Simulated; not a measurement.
We consider antifluorite K2O, described by r²SCANh (PAW).

Settings: plane-wave cutoff 520 eV, 8×8×8 k mesh, Fermi–Dirac smearing 0.01 eV, scalar-relativistic PAW data made under PBE.

Pressure at four volumes; x = ln(V/21.294 Å³). One pressure is withheld.

| V (Å³/atom) | x | P (GPa) |
|---|---|---|
| 20.266 | -0.0495 | 1.918 |
| 21.294 | 0.0000 | 0.055 |
| 21.866 | 0.0265 | -0.785 |
| 22.399 | 0.0506 | ? |

Q: Pass a parabola P(x) through the three rows shown, estimate the bulk modulus and its pressure derivative near zero pressure, and predict the withheld pressure.

A: Slopes between the rows: (0.055 − (1.918))/(0.0000 − (-0.0495)) = -37.64 and (-0.785 − (0.055))/(0.0265 − (0.0000)) = -31.70 GPa. Their difference over the span 0.0760 is c = 5.94/0.0760 = 78.2 GPa, so P(x) = 1.918 + (-37.64)(x − (-0.0495)) + 78.2 (x − (-0.0495))(x − (0.0000)). At the middle row B = −dP/dx = −[-37.64 + 78.2 × 0.0495] = 33.8 GPa, and B′ = dB/dP = 2c/B = 4.6. At x = 0.0506 the parabola gives -1.454 GPa; the run gives -1.466 GPa. The Birch–Murnaghan fit to the energies at all volumes has B0 = 33.4 GPa and B′ = 4.4.

The program is a first-principles code.
